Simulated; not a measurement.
# Defect calculation: Mo vacancy + Zr on the Mo site in bcc Mo

Method: PBE, PAW (plane waves to 420 eV). Cell and caveats: 54-site cell; 4×4×4 shifted k-points; start: the Mo site; Mo 2.74 Å away; not converged in cell size; the relaxation kept the symmetry of the starting site; relaxed from one start, so a lower configuration may exist.

Nearest neighbours after relaxation, in Å (farther ones left out): of the emptied site: Zr 2.50, then Mo from 2.70 on; of the Zr atom: Mo 2.76, Mo 2.76, Mo 2.76, Mo 2.85, Mo 2.85, Mo 2.85.

Formation energies E_f are those of the neutral cell. Chemical conditions: impurity bounded by its compound with the host (Δμ(Mo) = 0.00 eV, Δμ(Zr) = -0.41 eV, bounded by ZrMo2 (Fd-3m); only phases computed here count, gases as isolated molecules at 0 K). Reference phases: Mo: bcc Mo, Zr: hcp Zr.

The name describes the start; the neighbours show where the atoms ended.

| charge | moment (μB) | point group | largest move off a lattice site (Å) | E_f, impurity bounded by its compound with the host (eV) |
|---|---|---|---|---|
| 0 | not spin-polarised | C3v | 0.23 | 2.98 |

Point groups are those of the whole cell at tolerances of 0.03 and 0.1 Å ("near" where only the looser one holds); none is given for unsettled states.

All states together cost about 40 core-minutes (a rough figure).
